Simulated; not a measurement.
MgSe: band gap against strain

MgSe (rock salt, Fm-3m, 20.230 Å³/atom at rest) under an equal strain ε in the (111) plane with the normal axis free, as in a coherent film. PBEsol in a plane-wave DFT program (PAW, default set), 420 eV, 10×10×10 Γ-centred mesh, Fermi-Dirac smearing 0.05 eV; ions are relaxed within the symmetry of each cell. Gaps are the smallest over the k-mesh and a band path, without spin-orbit coupling; in all rows the valence edge lies at Γ and the conduction edge at about 1.1 Å⁻¹ from Γ.

Here s stands for strain and Eg for gap.

```
strain (%)  gap (eV)
----------  --------
0.00            1.78
0.42            1.72
0.83            1.67
1.25            1.62
2.50               ?
```

Q: Using a straight line, estimate the missing Eg at s = 2.50 from the other rows, showing the fit.

A: Means: s 0.62500, Eg 1.698. About the means, the sum of products is -0.11025 and the sum of squares of s is 0.86530; the slope is their ratio. Least squares gives Eg = 1.777 - 0.1274·s. Residuals (row less fit): 0.003, -0.003, -0.001, 0.002; standard error 0.004 (degrees of freedom: 2). Over these rows the gap moves by -13 ± 0.4 eV per unit strain. At the withheld row, Eg = 1.777 - 0.1274 × 2.50 = 1.458 eV. The calculation gives 1.47 eV, 0.012 eV above the prediction (3.9 % of the range of Eg in the table). The row lies outside the fitted rows, so this is an extrapolation. The fitted rows scatter only by rounding.

Spin-orbit coupling is left out, which can shift this property for MgSe. Rows are the converged runs of the series near zero and its far end; series whose fitted rows scatter by over a few per cent of the range, as at a crossing or softening among them, aren't shown in this form. Most that stay on the fit to the last digits aren't either.
